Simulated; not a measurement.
Start of a relaxation of fcc Al (1 1 1) on corundum (0 0 1), half a monolayer of H at both interfaces (film strained to the substrate, started from cuts of the bulks and a machine-learned relaxation), prepared with a machine-learned potential:

```xyz
86
Lattice="8.3290 0.0000 0.0000 0.0000 4.8088 0.0073 1.3882 2.0416 25.4180" Properties=species:S:1:pos:R:3 pbc="T T T"
Al     4.1624     2.4504     2.7848
Al     8.3306     4.8559     2.7950
Al     2.7758     4.8590     1.2309
Al     6.9408     2.4584     1.2415
Al     5.5505     4.8563     2.5231
Al     1.3880     2.4519     2.5127
Al     2.7752     4.8488     4.6529
Al     6.9389     2.4428     4.6513
O      1.2940     0.8548     1.6353
O      5.4589     3.2614     1.6404
O      4.2139     0.9283     1.6370
O      8.3790     3.3375     1.6402
O      4.2648     4.1012     3.8024
O      8.4319     1.6989     3.7994
O      6.8426     4.1087     3.8043
O      2.6783     1.7069     3.7963
O      5.5423     1.5314     3.8014
O      1.3815     3.9358     3.8010
O      6.9846     0.7776     1.6615
O      2.8192     3.1735     1.6419
Al     2.7752     4.8398     7.3345
Al     6.9390     2.4354     7.3318
Al     5.5507     4.8451     5.1471
Al     1.3869     2.4418     5.1409
Al     4.1627     2.4373     6.8207
Al     8.3279     4.8415     6.8231
Al     5.5510     4.8354     9.0141
Al     1.3869     2.4320     9.0082
O      4.0490     0.7668     5.9830
O      8.2140     3.1713     5.9861
O      2.7720     3.3738     5.9857
O      6.9364     0.9695     5.9827
O      2.8888     1.7016     8.1646
O      7.0528     4.1057     8.1684
O      5.4341     1.6953     8.1656
O      1.2702     4.1000     8.1669
O      4.1659     3.9032     8.1690
O      8.3306     1.4987     8.1645
O      1.5037     0.7730     5.9816
O      5.6677     3.1771     5.9878
Al     5.5498     4.8263    11.6420
Al     1.3866     2.4222    11.6326
Al     4.1625     2.4285     9.5023
Al     8.3278     4.8345     9.5037
Al     2.7750     4.8278    11.3706
Al     6.9362     2.4223    11.3600
Al     4.1625     2.4196    12.9240
Al     8.3253     4.8213    12.9153
O      6.8346     5.5787    10.3547
O      2.6728     3.1764    10.3528
O      5.5562     3.3418    10.3537
O      1.3954     0.9376    10.3463
O      1.4779     4.0174    12.5146
O      5.6432     1.6150    12.5116
O      4.1184     4.1048    12.5131
O      8.2814     1.6926    12.4863
O      2.7233     1.5414    12.5110
O      6.8881     3.9413    12.5140
O      4.2591     5.5705    10.3584
O      8.4241     3.1685    10.3499
Al     5.5670     4.7603    16.1681
Al     2.7665     4.7602    16.1763
Al     4.1646     2.3558    16.1896
Al     8.3296     4.7617    16.3231
Al     1.4095     2.3523    16.1173
Al     6.9203     2.3504    16.1303
Al     5.5430     3.1694    18.5858
Al     2.7867     3.1690    18.5866
Al     4.1682     5.5662    18.5745
Al     8.3297     3.1302    18.5435
Al     1.3982     5.5812    18.5903
Al     6.9316     5.5809    18.5944
Al     5.5575     6.3339    21.0071
Al     2.7829     6.3344    20.9883
Al     4.1657     3.9313    21.0157
Al     8.3370     6.3748    21.0522
Al     1.4008     3.9332    20.9303
Al     6.9243     3.9311    20.9302
Al     5.5605     4.6825    23.3943
Al     2.7518     4.7001    23.3787
Al     4.1566     2.2858    23.3831
Al     8.3116     4.6258    23.2125
Al     1.4102     2.3137    23.4723
Al     6.9362     2.2767    23.4730
H      8.3411     2.3545    14.9986
H      8.4085     6.8451    24.5995
```

All values below come from PBE (plane waves to 420 eV, PAW). Spin–orbit coupling is left out; the runs are not spin-polarised. Its k-point mesh 3×6×1, Fermi–Dirac width 0.05 eV.

Held fixed: cell quantities a, b, gamma; free forces relaxed under 0.04 eV/Å.

Task: What does it relax into, and how much energy is released?

Result: The energy falls by 2.915 eV, and the end has space group P1.

```xyz
86
Lattice="8.3280 0.0039 -0.1272 0.0021 4.8003 0.2856 1.0008 3.5108 24.7144" Properties=species:S:1:pos:R:3 pbc="T T T"
Al     4.0065     3.2435     2.7314
Al     8.1773     5.5749     2.7745
Al     2.4694     5.5757     1.1339
Al     6.8065     3.2906     1.0688
Al     5.4033     5.5954     2.4932
Al     1.2375     3.1725     2.4845
Al     2.6367     5.4856     4.7067
Al     6.8032     3.0794     4.4844
O      1.1320     1.6335     1.5303
O      5.3024     4.0120     1.5835
O      4.0546     1.6428     1.1120
O      8.2380     4.1244     1.5668
O      4.1158     4.8250     3.7584
O      8.2914     2.3652     3.6107
O      6.6915     4.7991     3.7600
O      2.5704     2.3850     3.6720
O      5.3702     2.2124     3.5743
O      1.2392     4.5956     3.8634
O      6.8089     1.5748     1.3785
O      2.6585     3.9264     1.6319
Al     2.6828     5.3243     7.3812
Al     6.8428     2.9309     7.1661
Al     5.4235     5.4523     5.1369
Al     1.2557     3.0601     5.0882
Al     4.0602     2.9503     6.7068
Al     8.2203     5.3617     6.7822
Al     5.4856     5.2275     9.0014
Al     1.3183     2.8219     8.9306
O      3.9428     1.3277     5.7875
O      8.0955     3.7355     5.8772
O      2.6635     3.9345     5.9663
O      6.8090     1.5412     5.7468
O      2.8065     2.1465     8.0333
O      6.9674     4.5509     8.1033
O      5.3568     2.1449     8.0038
O      1.1947     4.5390     8.2166
O      4.0827     4.3434     8.1581
O      8.2427     1.9449     7.9474
O      1.3916     1.3449     5.8362
O      5.5410     3.7380     5.8873
Al     5.4827     5.1095    11.6215
Al     1.3205     2.7018    11.5617
Al     4.1002     2.8017     9.3881
Al     8.2673     5.2011     9.4640
Al     2.7197     5.0677    11.3662
Al     6.8876     2.6675    11.1472
Al     4.1820     2.6644    12.9449
Al     8.3581     5.0821    13.0378
O      6.7780     5.8753    10.3984
O      2.6146     3.4693    10.3357
O      5.5231     3.6829    10.2860
O      1.3556     1.2777    10.2123
O      1.4221     4.2600    12.5035
O      5.5867     1.8704    12.2763
O      4.0718     4.3325    12.4539
O      8.2294     1.9376    12.2441
O      2.6524     1.7604    12.5958
O      6.8160     4.1915    12.6568
O      4.1773     5.8985    10.4311
O      8.3433     3.5005    10.2257
Al     5.2615     6.0251    15.6341
Al     2.4613     6.0415    14.7955
Al     3.8965     3.6124    15.5383
Al     8.0637     5.8479    15.6611
Al     1.2147     3.5012    15.6615
Al     6.4483     3.7809    14.4984
Al     5.3003     4.1585    17.8829
Al     2.5655     4.1599    18.1701
Al     3.8644     6.5578    17.9620
Al     8.0792     4.1206    17.8480
Al     1.1360     6.5433    18.1645
Al     6.6760     6.5582    18.0217
Al     5.2254     7.1882    20.4190
Al     2.5125     7.1657    20.6564
Al     3.9254     4.7785    20.7908
Al     8.0063     7.1722    20.6123
Al     1.0944     4.7756    20.4336
Al     6.6224     4.7837    20.2711
Al     5.2993     5.4557    23.9578
Al     2.4666     5.4432    23.0971
Al     3.8240     3.0564    22.9865
Al     7.8964     5.4143    22.7703
Al     1.0669     3.0495    22.8046
Al     6.4739     3.0964    22.6559
H      7.9362     2.8449    14.7249
H      7.9255     7.1607    24.0809
```
